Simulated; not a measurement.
# Worked example: self-consistent single point of SrPd₂ (Fd-3m, 6 atoms in the cell) in the unnamed code

Level of theory: PBEsol, PAW files made with PBE (plane waves; the unnamed code).

The input file:

Unnamed-code input:
```yaml
# SrPd2
crystal:
  lattice:
    - [0.000000, 3.935625, 3.935625]
    - [3.935625, 0.000000, 3.935625]
    - [3.935625, 3.935625, 0.000000]
  atoms:
    - { symbol: Sr, position: [0.750000, 0.750000, 0.750000] }
    - { symbol: Sr, position: [0.500000, 0.500000, 0.500000] }
    - { symbol: Pd, position: [0.125000, 0.625000, 0.125000] }
    - { symbol: Pd, position: [0.125000, 0.125000, 0.125000] }
    - { symbol: Pd, position: [0.625000, 0.125000, 0.125000] }
    - { symbol: Pd, position: [0.125000, 0.125000, 0.625000] }
kpoints:
  mp_grid: { grid: [7, 7, 7] }
hamiltonian:
  xc: pbesol
  pseudopotentials: { paw: { folder: ./paw }, kind: paw }
scf:
  occupations: { method: gaussian, width: 0.136 eV }
output:
  forces: true
  eigenvalues: true
  stress: true
```

Output (repeated stretches shortened):

```
WARN basis.ecutwfc = 420 eV, the default
WARN dft: RAYON_NUM_THREADS=1 ignored (pool sized by the plan → 1); use --threads N
Pseudopotentials: kind: paw
Pseudopotential: Sr, paw, valence charge 10
Pseudopotential: Pd, paw, valence charge 18
Crystal: 6 atoms, lattice volume = 121.919 Å³
Basis set: ecut = 420 eV, 2421 PW (Γ), exchange–correlation on 80×80×80 points (8 copies of the dense FFT grid, shifted against one another)
Bands: 56, of which v1, the nominal top of the filled ones, is band 46 counted from 1 (45 counted from 0)
Symmetry: 48 space group operations
Space group: Fd-3m (ITA 227), of the structure as read, at distance tolerance 5.0e-5 Å
k-points: 20 of 343
PAW frozen core: Sr, regenerated for the run's functional, and the local potential with it
PAW frozen core: Pd, regenerated for the run's functional, and the local potential with it
Initial density: superposition of atomic densities (chi_scale 0.1, normalization cell, long waves kept (reshape's long-wave potential 0.00 eV rms))
Initial wavefunctions: pseudopotential atomic-orbital guess
Eigensolver: davidson
Functional: x = pbesol(κ = 0.804, μ = 0.12345679012345678), c = pbesol(β = 0.046)
SCF iter   1: F=—  HF=-34659.042835 eV  |F-HF|=—  |Δ(HF+E_count)|=         —  Δρ=4.18e-1  dr2=4.61e2  ethr=3.10e-3  ⟨swp⟩=11.1  Hψ=6300  notcnv=0
all-band conjugate gradients solve this SCF's bands
preconditioner: auto → Kerker (q_TF=auto, 2.603 Å⁻¹)
SCF iter   2: F=—  HF=-34616.802912 eV  |F-HF|=—  |Δ(HF+E_count)|=    4.22e1  Δρ=6.93e-2  dr2=1.18e1  ethr=3.10e-3  ⟨swp⟩=4.2  Hψ=3045  notcnv=0  defer=38
SCF iter   3: F=—  HF=-34615.357197 eV  |F-HF|=—  |Δ(HF+E_count)|=    1.45e0  Δρ=2.74e-2  dr2=1.90e0  ethr=3.10e-3  ⟨swp⟩=2.4  Hψ=1529  notcnv=0  defer=44
SCF iter   4: F=—  HF=-34615.026965 eV  |F-HF|=—  |Δ(HF+E_count)|=   3.30e-1  Δρ=5.09e-3  dr2=1.02e-1  ethr=2.07e-3  ⟨swp⟩=3.0  Hψ=1518  notcnv=0  defer=44
SCF iter   5: F=—  HF=-34615.006734 eV  |F-HF|=—  |Δ(HF+E_count)|=   2.02e-2  Δρ=2.04e-3  dr2=1.75e-2  ethr=1.10e-4  ⟨swp⟩=1.8  Hψ=1349  notcnv=0  defer=44
SCF iter   6: F=—  HF=-34615.002666 eV  |F-HF|=—  |Δ(HF+E_count)|=   4.07e-3  Δρ=1.03e-3  dr2=3.60e-3  ethr=1.90e-5  ⟨swp⟩=2.0  Hψ=1428  notcnv=0  defer=44
SCF iter   7: F=—  HF=-34615.001961 eV  |F-HF|=—  |Δ(HF+E_count)|=   7.06e-4  Δρ=3.40e-4  dr2=4.01e-4  ethr=3.92e-6  ⟨swp⟩=1.6  Hψ=1190  notcnv=0  defer=44
SCF iter   8: F=—  HF=-34615.001875 eV  |F-HF|=—  |Δ(HF+E_count)|=   8.56e-5  Δρ=6.63e-5  dr2=1.22e-5  ethr=4.36e-7  ⟨swp⟩=2.0  Hψ=1625  notcnv=0  defer=44
SCF iter   9: F=—  HF=-34615.001874 eV  |F-HF|=—  |Δ(HF+E_count)|=   7.40e-7  Δρ=1.33e-5  dr2=3.99e-7  ethr=1.32e-8  ⟨swp⟩=2.0  Hψ=1656  notcnv=0  defer=44
SCF iter  10: F=-34615.001874 eV  HF=-34615.001874 eV  |F-HF|=1.09e-10  |Δ(HF+E_count)|=   5.81e-8  Δρ=2.63e-6  dr2=6.36e-9  ethr=1.09e-10  ⟨swp⟩=15.2  Hψ=5997  notcnv=0
SCF 1 converged in 10 iterations: F = -34615.001874 eV  dr2 = 6.36e-9
SCF converged after 10 iterations
Free energy (F): -34615.001874 eV
Harris-Foulkes:  -34615.001874 eV  (|F-HF|=1.09e-10)
Internal energy: -34614.975205 eV  (E = F + TS)
E sigma→0 (E₀):  -34614.988540 eV
Entropy (-TS):   -0.026669 eV (-4.445 meV/atom)
Fermi energy:    14.278159 eV
--- Per-component energies (eV) ---
  E_band       = -1008.849949
  E_kinetic    = 2268.957734
  E_local      = -11555.371446  (includes V_loc(G=0)·N_el)
  E_nonlocal   = 1956.783901
  E_hartree    = 4565.269933
  E_xc         = -900.467750
  E_vxc        = -1012.634908  (∫ρ·V_xc dr)
  E_paw        = -20262.695338  (= ΣΔE_a)
  E_vpaw       = -1797.131699  (= ΣTr[D̂ρ^β])
  E_aug_tail   = 0.000857  (compensation charges beyond the density's cutoff)
  E_ewald      = -10688.931891
  E_core_change = 1.478797  (= ΣΔE_core)
  E_smearing   = -0.026669  (= −TS)
  E_closure    = -0.000000  (closes the sum)
  Σ components = -34615.001874   (vs F -34615.001874, Δ=0.00e0)
--- Forces (eV/Å), atoms counted from 1 ---
  atom   1  Sr    -0.00000000     0.00000000    -0.00000000
   [... zero for the other atoms too ...]
  max |Σ_I F_I| component: 3.47e-18 eV/Å
--- Stress (GPa, compression-positive) ---
       -3.193362      -0.000000      -0.000000
        0.000000      -3.193362      -0.000000
        0.000000      -0.000000      -3.193362
  P = ⅓ Tr σ = -3.1934 GPa (-31.934 kbar)
  The stress holds the Pulay correction. Without it, at fixed plane waves, as pw.x and ABINIT print it: P = -3.2121 GPa
--- Band table (eV; the first three rows and the last of 20) ---
  k-point 0: bands = ["-69.6956", "-69.6641", "-69.6641", "-69.6641", "-35.6384", "-35.4991", "-35.4991", "-35.4991", "-35.4576", "-35.4576", "-35.3516", "-35.3516", "-35.3516", "-35.3161", "-35.3161", "-35.3161", "-20.8554", "-20.6943", "-3.1358", [...]
  k-point 1: bands = ["-69.6944", "-69.6653", "-69.6641", "-69.6641", "-35.6288", "-35.4962", "-35.4949", "-35.4949", "-35.4552", "-35.4552", "-35.3565", "-35.3565", "-35.3516", "-35.3290", "-35.3180", "-35.3180", "-20.8494", "-20.7003", "-3.1447", [...]
  k-point 2: bands = ["-69.6914", "-69.6683", "-69.6641", "-69.6641", "-35.6059", "-35.4863", "-35.4863", "-35.4848", "-35.4453", "-35.4453", "-35.3722", "-35.3722", "-35.3642", "-35.3516", "-35.3210", "-35.3210", "-20.8337", "-20.7158", "-3.1632", [...]
  k-point 19: bands = ["-69.6820", "-69.6777", "-69.6641", "-69.6641", "-35.5375", "-35.5047", "-35.4597", "-35.4550", "-35.4348", "-35.4296", "-35.4021", "-35.4018", "-35.3784", "-35.3714", "-35.3488", "-35.3348", "-20.7856", "-20.7636", "-3.2567", [...]
```

The run converged in 10 iterations.

The starting cell comes from a database of computed structures (which also holds hypothetical and non-ambient phases and stackings), without a prior relaxation at this level. Spin polarisation is off. With a pressure of about -3 GPa the cell is away from its equilibrium volume at this level. The unnamed code's pressure includes its estimate of the finite-basis (Pulay) stress.
